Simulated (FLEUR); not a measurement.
Short convergence ladders for InAs (R3m, 2 atoms in the cell)

```yaml
crystal:
  lattice:
    - [0.00000, 3.02091, 3.02091]
    - [3.02091, 0.00000, 3.02091]
    - [3.02091, 3.02091, 0.00000]
  atoms:
    - { symbol: In, position: [0.00478, 0.00478, 0.00478] }
    - { symbol: As, position: [0.25000, 0.25000, 0.25000] }
```

Base method: FLEUR with LDA (Perdew-Zunger), all-electron FLAPW (FLEUR), scalar-relativistic valence.

Base settings: Kmax = 3.5 1/bohr; GmaxXC = 12.2 1/bohr; xcFunctional = pz; jspins = 1; l_soc = F; mode = hist; fermiSmearingEnergy = 0.00183747 Htr; mesh (inpgen div1-3) = 3 3 3; inpgen gamma flag = false; Gmax = 12.2 1/bohr.

Core times come from one kind of shared machine, to one figure; runs under 30 s give none.

**The k-point mesh**

Moved along: kpt_gamma.

The second cell is the first with its lattice scaled by 0.98.

Only quantities that move along the ladder and can be compared are tabulated.

| kpt_div | free energy less the last step's (meV/atom) | energy of the compressed cell less the first (meV/atom) | largest difference of a force vector from the last step's (eV/Å) | core time / last (rough) |
|---|---|---|---|---|
| 2 2 2 | 999.68 | 57.37 | 0.191 | – |
| 3 3 3 | 220.38 | 47.43 | 0.056 | – |
| 5 5 5 | 22.46 | 17.84 | 0.011 | 0.1 |
| 7 7 7 | 0.70 | 19.35 | 0.003 | 0.2 |
| 12 12 12 | 0.00 | 16.10 | 0.000 | 1 |

Coarsest kpt_div that holds the forces within 0.02 eV/Å of the last step, with all finer ones: 5 5 5, at about 0.1 of the last step's time; the step before is off by 0.056 eV/Å.

Coarsest kpt_div that holds the free energy within 5 meV/atom of the last step, with all finer ones: 7 7 7, at about 0.2 of the last step's time; the step before is off by 22 meV/atom.

Coarsest kpt_div that holds the energy of the compressed cell less the first within 2 meV/atom: not settled: the last two steps still differ by 3.2 meV/atom, over half the tolerance, so the ladder does not show it.

**The k-point mesh at a smearing width of 0.05 eV**

Moved along: kpt_gamma.

The second cell is the first with its lattice scaled by 0.98.

Only quantities that move along the ladder and can be compared are tabulated.

| kpt_div | free energy less the last step's (meV/atom) | energy of the compressed cell less the first (meV/atom) | largest difference of a force vector from the last step's (eV/Å) | core time / last (rough) |
|---|---|---|---|---|
| 4 4 4 | 73.76 | 12.59 | 0.022 | 0.2 |
| 6 6 6 | 10.43 | 15.50 | 0.006 | 0.3 |
| 9 9 9 | -0.91 | 18.47 | 0.001 | 0.9 |
| 10 10 10 | 0.00 | 15.83 | 0.000 | 1 |

Coarsest kpt_div that holds the forces within 0.01 eV/Å of the last step, with all finer ones: 6 6 6, at about 0.3 of the last step's time; the step before is off by 0.022 eV/Å.

Coarsest kpt_div that holds the energy of the compressed cell less the first within 2 meV/atom: not settled: the last two steps still differ by 2.6 meV/atom, over half the tolerance, so the ladder does not show it.

Coarsest kpt_div that holds the free energy within 5 meV/atom of the last step, with all finer ones: 9 9 9; the step before is off by 10 meV/atom.

**The mesh under tetrahedron occupations**

In this ladder: mode = tetra; fermiSmearingEnergy = 0.0001 Htr; kpt_gamma = true.

Only quantities that move along the ladder and can be compared are tabulated.

```tsv
kpt_div	free energy less the last step's (meV/atom)	largest difference of a force vector from the last step's (eV/Å)	core time / last (rough)
4 4 4	74.45	0.026	–
6 6 6	10.35	0.007	0.2
9 9 9	-1.21	0.002	0.3
14 14 14	0.00	0.000	1
```

Coarsest kpt_div that holds the free energy within 5 meV/atom of the last step, with all finer ones: 9 9 9, at about 0.3 of the last step's time; the step before is off by 10 meV/atom.

Coarsest kpt_div that holds the forces within 0.01 eV/Å of the last step, with all finer ones: 6 6 6, at about 0.2 of the last step's time; the step before is off by 0.026 eV/Å.

On the base run: the starting cell has typed, rounded lattice constants, without a prior relaxation at this level. Its lattice was rescaled by up to half a per cent. One atom was moved a little off its site on purpose. Values depend on the basis (sphere radii, cutoffs, local orbitals), which need not be converged. No gap is read from this output.
